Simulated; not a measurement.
Base system: Ca3GeO in the anti-perovskite structure (space group Pm-3m, No. 221; a = 4.6703 Å).

The other end (x = 1) is Ca3OsO in the anti-perovskite structure (space group Pm-3m, No. 221; a hypothetical phase, not in the database extracts checked): 19.26 Å³/atom, gap zero; this end may not be an ambient phase.

Computed with PBEsol (PAW; 420 eV plane waves; spin-orbit coupling left out).

For the base:

* **Volume per atom**: 20.37 Å³
* **Band gap**: zero

Perturbation: Os replaces 50.0 % of the Ge, ordered in a cell of 10 atoms (starting symmetry Fm-3m) and fully relaxed.

Tabulated Pauling electronegativity and covalent radius: Ge 2.01, 1.20 Å; Os 2.20, 1.44 Å.

Starting cell:

```
CELL_PARAMETERS angstrom
     -4.62737    -4.62737     0.00000
     -4.62737     0.00000    -4.62737
      0.00000    -4.62737    -4.62737
ATOMIC_POSITIONS crystal
  Ca 0.50000 0.00000 0.00000
  Ca 0.00000 0.50000 0.50000
  Ca 0.00000 0.00000 0.50000
  Ca 0.50000 0.50000 0.00000
  Ca 0.00000 0.50000 0.00000
  Ca 0.50000 0.00000 0.50000
  Ge 0.00000 0.00000 0.00000
  Os 0.50000 0.50000 0.50000
  O  0.75000 0.75000 0.75000
  O  0.25000 0.25000 0.25000
```

Question: How does this affect the volume per atom?

Answer: The volume per atom falls by 0.54 Å³ to 19.83 Å³.

Question: Estimate the effect on the mixing energy.

Answer: The mixing energy is +0.03 eV/atom (to 0.01 eV only: unlike meshes or grids) (against an end that may be hypothetical).

Question: What happens to the band gap?

Answer: The band gap is still zero.

These are small ordered cells, not random alloys; other orderings at the same x differ. Spin-orbit coupling, missing from the scalar runs, can matter with Os. Stability against distortions was not tested. No Hubbard U is applied, and correlation can decide whether such a compound is a metal. All final runs are without spin polarisation. The zero or small gap of Ca6OsGeO2 and Ca3GeO can change with the level of theory.
